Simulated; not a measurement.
Consider OsSb$_{2}$ (space group Pnnm, No. 58; a = 5.955 Å, b = 6.688 Å, c = 3.205 Å). Axes: x, y, z lie along a, b, c of the conventional cell.

The change: uniaxial strain ε_zz = +2.34 %, all other strain components held at zero; the atoms relax in the strained cell.

Levels (PAW): PBEsol (420 eV, without spin-orbit coupling); HSE06 (420 eV, without spin-orbit coupling).

The geometry is relaxed with PBEsol.

* **PBEsol lowest conduction level above the VBM at special points**: T 0.87 eV; R 0.89 eV; Z 0.91 eV; Γ 1.76 eV

Problem. Predict the lowest conduction level above the VBM at special points from HSE06.

Solution. The lowest conduction level above the VBM at special points becomes T 1.70 eV; R 1.72 eV; Z 1.69 eV; Γ 2.35 eV (PBEsol: T 0.87 eV; R 0.89 eV; Z 0.91 eV; Γ 1.76 eV).

Single points use the geometry relaxed with PBEsol. HSE06 gaps are upper bounds (no full band path). The levels and masses belong to the bands next to the band gap. Stability against distortions was not tested.
